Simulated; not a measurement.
**Band gap of zinc-blende LiCl (model structure) at several levels of theory**

No measured value is used here.

| level (code) | value (eV) | cell (Å³/atom) |
|---|---|---|
| LDA | 5.91 | 18.86 |
| PBE | 5.96 | 20.97 |
| r²SCAN | 6.71 | 20.43 |
| HSE06 | 7.36 | 20.57 |
| PBE0 | 8.11 | 20.43 |

Computed values are for a static lattice.  LDA, PBE, r²SCAN, HSE06, PBE0: the gap is read on the k mesh or supercell of the run alone and can be too large. Values are at the level's own relaxed cell; PBE0 at the r²SCAN cell. K meshes differ between the levels. The program's density-functional and Hartree–Fock values are scalar-relativistic unless marked +SOC, with PAW data made under PBE.

A model structure was made by putting elements into a prototype or built by hand; it is no filed structure, need not be a known phase, and can be a saddle point held by its symmetry.

The program is a code for electronic structure.
